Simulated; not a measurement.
## What uniaxial strain ε_xx = −1.80 % does to BN

The parent structure is BN (space group P6_3/mmc, No. 194; a = 2.500 Å, c = 6.412 Å; layered, stacked along the Cartesian z axis). Axes: x lies along a and z along c of the hexagonal cell.

The change: the cell is compressed by 1.80 % along x with no lateral relaxation; the atoms relax in the strained cell.

Method: PBEsol-D3(BJ), PAW, 420 eV (no spin-orbit coupling). k-mesh 15×15×5 (Γ-centred); smearing 0.05 eV (Fermi–Dirac).

```json
[
 {"quantity": "space group", "base": "P6_3/mmc (No. 194)", "changed": "Cmcm (No. 63)", "shift": "–"},
 {"quantity": "shortest interatomic distance", "base": "1.444 Å", "changed": "1.427 Å", "shift": "-0.0163 Å"},
 {"quantity": "energy relative to the base (free energy F)", "base": "0 meV/atom", "changed": "+8.3 meV/atom", "shift": "+8.3 meV/atom"},
 {"quantity": "pressure (mean of the normal stresses, compression positive)", "base": "0.00 GPa", "changed": "7.11 GPa", "shift": "+7.119 GPa"},
 {"quantity": "band gap", "base": "4.08 eV", "changed": "4.05 eV", "shift": "-0.03 eV"},
 {"quantity": "gap character", "base": "–", "changed": "indirect, k = (0.400, 0.267, 0) in the run's primitive reciprocal basis → Y", "shift": "–"},
 {"quantity": "smallest direct gap", "base": "4.49 eV", "changed": "4.53 eV", "shift": "+0.04 eV"},
 {"quantity": "stress (xx, yy, zz, yz, xz, xy; compression positive)", "base": "–", "changed": "(17.20, 4.14, 0.01, 0.00, 0.00, 0.00) GPa", "shift": "–"}
]
```

No phonon test of stability was made. Labels are those of the standard path for the cell's own space group.
